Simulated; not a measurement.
# Ta: energy against volume

Ta (bcc, Im-3m, 18.305 Å³/atom at rest, cube axes along x, y and z) under an equal strain ε along all three axes. PBE in a plane-wave DFT program (PAW, default set), 420 eV, 28×28×28 Γ-centred mesh, Fermi-Dirac smearing 0.10 eV; ions are relaxed within the symmetry of each cell.

Here V stands for volume and E for E less E0.

| volume (Å³/atom) | E less E0 (meV/atom) | pressure (GPa) |
|---|---|---|
| 17.228 | 40.73 | 13.17 |
| 17.493 | 22.33 | 9.57 |
| 17.761 | 9.55 | 6.19 |
| 18.032 | 2.18 | 3.00 |
| 18.305 | 0.00 | 0.00 |
| 18.581 | 2.80 | -2.82 |
| 18.859 | 10.39 | -5.48 |
| 19.141 | 22.57 | -7.97 |
| 19.425 | 39.16 | -10.31 |
| 20.002 | ? | ? |

Q: Fit E against V with the third-order Birch-Murnaghan form, a cubic in V^(-2/3), and predict the withheld value at V = 20.002.

A: With u = V^(-2/3) - 0.144, the rows have u = 0.005914, 0.004397, 0.002900, 0.001424, -0.000025, -0.001454, -0.002859, -0.004248, -0.005614. Least squares gives E = -0.005 - 183.3·u + 1202912·u² - 1246706·u³. Residuals (row less fit): 0.005, -0.010, 0.000, 0.010, 0.000, -0.008, 0.009, -0.006, 0.003; standard error 0.009 (degrees of freedom: 5). Its minimum lies at u = 0.000076, so V0 = (0.144076)^(-3/2) = 18.29. There d²E/du² = 2405000 and d³E/du³ = -7480000, so B0 = (4/9) × 18.29^(-7/3) × 2405000 × 0.160218 = 194 GPa (the last factor turns the table's units into GPa). At the withheld row, u = -0.008288, so E = -0.005 - 183.3 × (-0.008288) + 1202912 × (-0.008288)² - 1246706 × (-0.008288)³ = 84.853 meV/atom. The calculation gives 84.83 meV/atom, 0.023 meV/atom below the prediction (0.0 % of the range of E in the table). The row lies outside the fitted rows, so this is an extrapolation. From the scatter of the fitted rows alone, a prediction at this place has a standard error of 0.038 meV/atom, so the miss is 0.6 times that.

In a metal these values are sensitive to mesh and smearing; energies are taken to zero smearing, stresses follow the free energy. Other structures, which can take over under pressure, weren't tried. Rows are the converged runs of the series near zero and its far end; series whose fitted rows scatter by over a few per cent of the range, as at a crossing or softening among them, aren't shown in this form.
